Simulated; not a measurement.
Start of a relaxation of rock-salt TiN (1 1 1) on LiTaO3 (0 0 1) (film strained to the substrate, started from cuts of the bulks and a machine-learned relaxation; slabs Li6Ta6O18 and N12Ti12, which can lie off the formulas), prepared with a machine-learned potential:

```yaml
crystal:
  lattice:
    - [5.19138, 0.00000, -0.06208]
    - [2.59569, 4.49587, 0.06857]
    - [-1.60951, 2.10669, 24.20117]
  atoms:
    - { symbol: Li, position: [0.90971, 0.34735, 0.56605] }
    - { symbol: Li, position: [0.93686, 0.99283, 0.09298] }
    - { symbol: Ta, position: [0.23980, 0.69844, 0.55360] }
    - { symbol: Ta, position: [0.25509, 0.34395, 0.07156] }
    - { symbol: O, position: [0.19711, 0.08021, 0.02042] }
    - { symbol: O, position: [0.53232, 0.36921, 0.02071] }
    - { symbol: O, position: [0.91687, 0.70008, 0.02174] }
    - { symbol: O, position: [0.57611, 0.98506, 0.11998] }
    - { symbol: O, position: [0.95798, 0.35010, 0.11959] }
    - { symbol: O, position: [0.32597, 0.60325, 0.12073] }
    - { symbol: Li, position: [0.34712, 0.26076, 0.19900] }
    - { symbol: Li, position: [0.73629, 0.53703, 0.29171] }
    - { symbol: Ta, position: [0.65384, 0.61714, 0.16523] }
    - { symbol: Ta, position: [0.05230, 0.88950, 0.26140] }
    - { symbol: O, position: [0.97598, 0.62647, 0.21569] }
    - { symbol: O, position: [0.36497, 0.86938, 0.21718] }
    - { symbol: O, position: [0.73243, 0.25896, 0.21649] }
    - { symbol: O, position: [0.36816, 0.53193, 0.31298] }
    - { symbol: O, position: [0.75772, 0.89963, 0.31213] }
    - { symbol: O, position: [0.12504, 0.14479, 0.31294] }
    - { symbol: Li, position: [0.14039, 0.80737, 0.38910] }
    - { symbol: Li, position: [0.52495, 0.08549, 0.48325] }
    - { symbol: Ta, position: [0.44912, 0.16203, 0.35683] }
    - { symbol: Ta, position: [0.84682, 0.43454, 0.45260] }
    - { symbol: O, position: [0.76717, 0.17332, 0.40887] }
    - { symbol: O, position: [0.16078, 0.41155, 0.41032] }
    - { symbol: O, position: [0.52851, 0.80484, 0.40923] }
    - { symbol: O, position: [0.15370, 0.07417, 0.50633] }
    - { symbol: O, position: [0.54625, 0.45768, 0.50590] }
    - { symbol: O, position: [0.92154, 0.68959, 0.50585] }
    - { symbol: N, position: [0.58502, 0.33581, 0.61391] }
    - { symbol: N, position: [0.96836, 0.63301, 0.61473] }
    - { symbol: N, position: [0.26627, 0.95514, 0.61450] }
    - { symbol: N, position: [0.33754, 0.57910, 0.71384] }
    - { symbol: N, position: [0.67044, 0.91275, 0.71364] }
    - { symbol: N, position: [0.00416, 0.24569, 0.71307] }
    - { symbol: N, position: [0.07064, 0.85027, 0.81536] }
    - { symbol: N, position: [0.40445, 0.18301, 0.81532] }
    - { symbol: N, position: [0.73721, 0.51672, 0.81537] }
    - { symbol: N, position: [0.80572, 0.12119, 0.91711] }
    - { symbol: N, position: [0.13956, 0.45333, 0.91838] }
    - { symbol: N, position: [0.47184, 0.78702, 0.91707] }
    - { symbol: Ti, position: [0.96044, 0.94833, 0.66036] }
    - { symbol: Ti, position: [0.30818, 0.27294, 0.66009] }
    - { symbol: Ti, position: [0.64109, 0.61464, 0.66094] }
    - { symbol: Ti, position: [0.70300, 0.21549, 0.76335] }
    - { symbol: Ti, position: [0.03727, 0.54758, 0.76334] }
    - { symbol: Ti, position: [0.36897, 0.88170, 0.76323] }
    - { symbol: Ti, position: [0.43588, 0.48629, 0.86511] }
    - { symbol: Ti, position: [0.77105, 0.81841, 0.86507] }
    - { symbol: Ti, position: [0.10381, 0.15373, 0.86517] }
    - { symbol: Ti, position: [0.17034, 0.76698, 0.96446] }
    - { symbol: Ti, position: [0.51321, 0.08239, 0.96403] }
    - { symbol: Ti, position: [0.82833, 0.42668, 0.96459] }
```

These are PBE (plane waves to 420 eV, PAW) values and carry that method's errors. No spin–orbit coupling; the runs are not spin-polarised. Its k-point mesh 6×6×1, Fermi–Dirac width 0.05 eV.

Held fixed: cell quantities a, b, gamma; free forces relaxed under 0.04 eV/Å.

Problem. What does it relax into, and how much energy is released?

Solution. The energy falls by 1.200 eV, and the end has space group P1.

```yaml
crystal:
  lattice:
    - [5.19157, -0.00046, -0.04423]
    - [2.59611, 4.49482, 0.10939]
    - [-1.52718, 2.27907, 24.14813]
  atoms:
    - { symbol: Li, position: [0.91215, 0.35113, 0.56611] }
    - { symbol: Li, position: [0.96073, 0.97079, 0.13810] }
    - { symbol: Ta, position: [0.24295, 0.68766, 0.56233] }
    - { symbol: Ta, position: [0.25118, 0.34719, 0.07299] }
    - { symbol: O, position: [0.20874, 0.08070, 0.01267] }
    - { symbol: O, position: [0.52243, 0.38426, 0.01338] }
    - { symbol: O, position: [0.90491, 0.69696, 0.01269] }
    - { symbol: O, position: [0.57164, 0.98810, 0.11388] }
    - { symbol: O, position: [0.94622, 0.35839, 0.11385] }
    - { symbol: O, position: [0.31594, 0.61402, 0.11393] }
    - { symbol: Li, position: [0.35607, 0.24213, 0.23083] }
    - { symbol: Li, position: [0.75236, 0.51238, 0.32588] }
    - { symbol: Ta, position: [0.64558, 0.61911, 0.16526] }
    - { symbol: Ta, position: [0.04366, 0.88770, 0.26248] }
    - { symbol: O, position: [0.96383, 0.64128, 0.20821] }
    - { symbol: O, position: [0.33414, 0.87999, 0.20827] }
    - { symbol: O, position: [0.72517, 0.25008, 0.20817] }
    - { symbol: O, position: [0.36537, 0.51833, 0.30426] }
    - { symbol: O, position: [0.72964, 0.90767, 0.30420] }
    - { symbol: O, position: [0.11887, 0.15417, 0.30424] }
    - { symbol: Li, position: [0.15803, 0.77322, 0.43479] }
    - { symbol: Li, position: [0.53279, 0.06507, 0.49715] }
    - { symbol: Ta, position: [0.44058, 0.15742, 0.35815] }
    - { symbol: Ta, position: [0.83773, 0.42693, 0.45423] }
    - { symbol: O, position: [0.75844, 0.17580, 0.40166] }
    - { symbol: O, position: [0.13349, 0.41688, 0.40171] }
    - { symbol: O, position: [0.51728, 0.79184, 0.40158] }
    - { symbol: O, position: [0.14763, 0.05852, 0.49900] }
    - { symbol: O, position: [0.52841, 0.45587, 0.49889] }
    - { symbol: O, position: [0.92584, 0.67801, 0.49880] }
    - { symbol: N, position: [0.59141, 0.34213, 0.61050] }
    - { symbol: N, position: [0.96198, 0.65205, 0.61041] }
    - { symbol: N, position: [0.27168, 0.97172, 0.61060] }
    - { symbol: N, position: [0.34240, 0.58784, 0.71163] }
    - { symbol: N, position: [0.67624, 0.92130, 0.71110] }
    - { symbol: N, position: [0.00893, 0.25558, 0.71087] }
    - { symbol: N, position: [0.07759, 0.85387, 0.81263] }
    - { symbol: N, position: [0.41041, 0.18783, 0.81265] }
    - { symbol: N, position: [0.74485, 0.52049, 0.81266] }
    - { symbol: N, position: [0.81198, 0.12087, 0.91482] }
    - { symbol: N, position: [0.14877, 0.45173, 0.91600] }
    - { symbol: N, position: [0.47946, 0.78483, 0.91465] }
    - { symbol: Ti, position: [0.95404, 0.97149, 0.65989] }
    - { symbol: Ti, position: [0.31217, 0.26927, 0.65990] }
    - { symbol: Ti, position: [0.65710, 0.62656, 0.66005] }
    - { symbol: Ti, position: [0.71362, 0.21529, 0.76033] }
    - { symbol: Ti, position: [0.03555, 0.55678, 0.76089] }
    - { symbol: Ti, position: [0.37641, 0.89444, 0.76021] }
    - { symbol: Ti, position: [0.44912, 0.48760, 0.86326] }
    - { symbol: Ti, position: [0.77716, 0.82211, 0.86599] }
    - { symbol: Ti, position: [0.11509, 0.14765, 0.86570] }
    - { symbol: Ti, position: [0.18160, 0.76286, 0.96339] }
    - { symbol: Ti, position: [0.52280, 0.07746, 0.96326] }
    - { symbol: Ti, position: [0.83152, 0.42146, 0.96336] }
```
